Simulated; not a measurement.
Related cells compared by their work function (top / bottom face where they differ).

Cell A: a slab of Al (fcc, Fm-3m) cut along (111), 37 atoms, hexagonal cell of 8.57 Å (63.6 Å²), symmetry P3m1, 7.9 Å thick under 16 Å of vacuum, in-plane vectors held at the crystal's; planes from bottom to top: Al9 × 4 | H; added, foreign or displaced atoms, above the top plane: H bound to 3 Al at 1.93 Å; spin state with PBE: run without spin, k-point mesh 5×5×1.
```yaml
crystal:
  lattice:
    - [8.57249, 0.00000, 0.00000]
    - [4.28625, 7.42399, 0.00000]
    - [0.00000, 0.00000, 23.94732]
  atoms:
    - { symbol: Al, position: [0.99928, 0.99928, 0.33479] }
    - { symbol: Al, position: [0.33477, 0.99928, 0.33479] }
    - { symbol: Al, position: [0.66633, 0.00067, 0.33438] }
    - { symbol: Al, position: [0.99928, 0.33477, 0.33479] }
    - { symbol: Al, position: [0.33401, 0.33401, 0.33349] }
    - { symbol: Al, position: [0.66531, 0.33401, 0.33349] }
    - { symbol: Al, position: [0.00067, 0.66633, 0.33438] }
    - { symbol: Al, position: [0.33401, 0.66531, 0.33349] }
    - { symbol: Al, position: [0.66633, 0.66633, 0.33438] }
    - { symbol: Al, position: [0.11111, 0.11111, 0.43264] }
    - { symbol: Al, position: [0.44540, 0.11211, 0.43223] }
    - { symbol: Al, position: [0.77582, 0.11211, 0.43223] }
    - { symbol: Al, position: [0.11211, 0.44540, 0.43223] }
    - { symbol: Al, position: [0.44444, 0.44444, 0.43294] }
    - { symbol: Al, position: [0.77582, 0.44540, 0.43223] }
    - { symbol: Al, position: [0.11211, 0.77582, 0.43223] }
    - { symbol: Al, position: [0.44540, 0.77582, 0.43223] }
    - { symbol: Al, position: [0.77778, 0.77778, 0.43271] }
    - { symbol: Al, position: [0.88862, 0.22236, 0.52741] }
    - { symbol: Al, position: [0.22236, 0.22236, 0.52741] }
    - { symbol: Al, position: [0.55443, 0.22448, 0.52948] }
    - { symbol: Al, position: [0.88901, 0.55531, 0.52835] }
    - { symbol: Al, position: [0.22448, 0.55443, 0.52948] }
    - { symbol: Al, position: [0.55443, 0.55443, 0.52948] }
    - { symbol: Al, position: [0.88901, 0.88901, 0.52835] }
    - { symbol: Al, position: [0.22236, 0.88862, 0.52741] }
    - { symbol: Al, position: [0.55531, 0.88901, 0.52835] }
    - { symbol: Al, position: [0.00057, 0.00057, 0.62568] }
    - { symbol: Al, position: [0.33219, 0.00057, 0.62568] }
    - { symbol: Al, position: [0.66615, 0.00103, 0.62572] }
    - { symbol: Al, position: [0.00057, 0.33219, 0.62568] }
    - { symbol: Al, position: [0.32959, 0.32959, 0.62648] }
    - { symbol: Al, position: [0.67415, 0.32959, 0.62648] }
    - { symbol: Al, position: [0.00103, 0.66615, 0.62572] }
    - { symbol: Al, position: [0.32959, 0.67415, 0.62648] }
    - { symbol: Al, position: [0.66615, 0.66615, 0.62572] }
    - { symbol: H, position: [0.44444, 0.44444, 0.66437] }
```

Cell B: a slab of Al (fcc, Fm-3m) cut along (111), 37 atoms, hexagonal cell of 8.57 Å (63.6 Å²), symmetry Cm, 7.1 Å thick under 16 Å of vacuum, in-plane vectors held at the crystal's; planes from bottom to top: Al9 × 3 | H | Al9; added, foreign or displaced atoms, within the planes: H bound to 3 Al at 1.96 Å; spin state with PBE: run without spin, k-point mesh 5×5×1.
```
Al36H
1.0
    8.57249     0.00000     0.00000
    4.28625     7.42399     0.00000
    0.00000     0.00000    22.99941
Al H
36 1
Direct
  0.99987   0.99987   0.34746
  0.33386   0.99985   0.34750
  0.66640   0.00092   0.34692
  0.99985   0.33386   0.34750
  0.33364   0.33364   0.34610
  0.66642   0.33362   0.34601
  0.00092   0.66640   0.34692
  0.33362   0.66642   0.34601
  0.66637   0.66637   0.34686
  0.11121   0.11121   0.45036
  0.44481   0.11251   0.44910
  0.77645   0.11252   0.44908
  0.11251   0.44481   0.44910
  0.44462   0.44462   0.44955
  0.77637   0.44479   0.44907
  0.11252   0.77645   0.44908
  0.44479   0.77637   0.44907
  0.77790   0.77790   0.44919
  0.88540   0.22417   0.54984
  0.22412   0.22412   0.54978
  0.55571   0.22247   0.54956
  0.88896   0.55568   0.54914
  0.22247   0.55571   0.54956
  0.55563   0.55563   0.54962
  0.88904   0.88904   0.54916
  0.22417   0.88540   0.54984
  0.55568   0.88896   0.54914
  0.00057   0.00057   0.65091
  0.33271   0.00059   0.65086
  0.66582   0.00224   0.65124
  0.00059   0.33271   0.65086
  0.33069   0.33069   0.65661
  0.67267   0.33068   0.65688
  0.00224   0.66582   0.65124
  0.33068   0.67267   0.65688
  0.66587   0.66587   0.65131
  0.44483   0.44483   0.61411
```

Computed with an electronic-structure code (plane waves, PAW), the program's default PAW set, cutoff 420 eV, 500 eV for r2SCAN. The structures are at rest with PBE, within the held lattices; other levels are single points on them. Neutral cells; Fermi-Dirac smearing of at most 0.10 eV in the solids, energies taken to zero width. The lattices are those relaxed with PBE, so at other levels the solids can be strained, which adds to the spread. Both cells are relaxed on a coarser mesh till forces fall under 0.03 eV/Å, A from a start prepared with the learned potential CHGNet, B from an unprepared one. Cells are local rest points, mostly with their start's symmetry. No correction for cell size. A dispersion term ran beside these levels; it doesn't touch the electrons. Vacuum level less Fermi level; the slabs are metallic.

Q: Predict the work function (top / bottom face where they differ) (eV) of each cell with PBE.

A: 
```tsv
cell	PBE
A	4.00 / 4.04
B	4.07
```

With PBE the top face's value of B exceeds that of A by 0.07 eV.

Q: Does the picture change with the functional?

A: 
```csv
system,r2SCAN
A,4.02 / 4.08
B,4.10
```

With r2SCAN the top face's value of B exceeds that of A by 0.08 eV.

The program is an electronic-structure code.
